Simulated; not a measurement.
The starting structures come from a database of crystals and need not be the phases stable at ambient conditions.

 Where the default PAW files enter, the runs use the earlier of the program's two default sets.

By LDA and PBEsol, the system below comes out a metal.

```xyz
2
Lattice="2.4837 0.0000 0.0000 -1.2418 2.1509 0.0000 0.0000 0.0000 4.0262" Properties=species:S:1:pos:R:3 pbc="T T T"
Mn     1.2418     0.7170     3.0197
Mn     0.0000     1.4339     1.0066
```

Space group of this cell: P6_3/mmc, hcp (Mg type). The cell is taken as given; by PBEsol its mean pressure is -11.5 GPa.

G/A is the ballistic (Sharvin) conductance of the perfect crystal per area. The current runs along the normal of the first two printed vectors, the (001) plane. All runs by the program, plane waves and PAW, non-magnetic (no spin polarization, though manganese is prone to magnetic order) and without spin-orbit coupling; the base is PBEsol.

| run | mean pressure (GPa) | G/A, both spins (10¹⁵ S/m²) |
|---|---|---|
| base | -11.5 | 2.00 |
| all lengths scaled by 0.98 | 6.5 | … |
| all lengths scaled by 1.02 | -25.0 | 1.91 |
| lda in place of pbesol | -19.6 | … |
| lengths across the current scaled by 0.98, ions clamped | 0.1 | 2.10 |
| lengths across the current scaled by 1.02, ions clamped | -20.8 | … |
| lengths along the current scaled by 0.97, ions clamped | -2.9 | 2.00 |
| lengths along the current scaled by 1.03, ions clamped | -18.5 | 2.01 |

Complete the blanks.


- all lengths scaled by 0.98, G/A, both spins (10¹⁵ S/m²): 2.08
- lda in place of pbesol, G/A, both spins (10¹⁵ S/m²): 1.98
- lengths across the current scaled by 1.02, ions clamped, G/A, both spins (10¹⁵ S/m²): 1.90
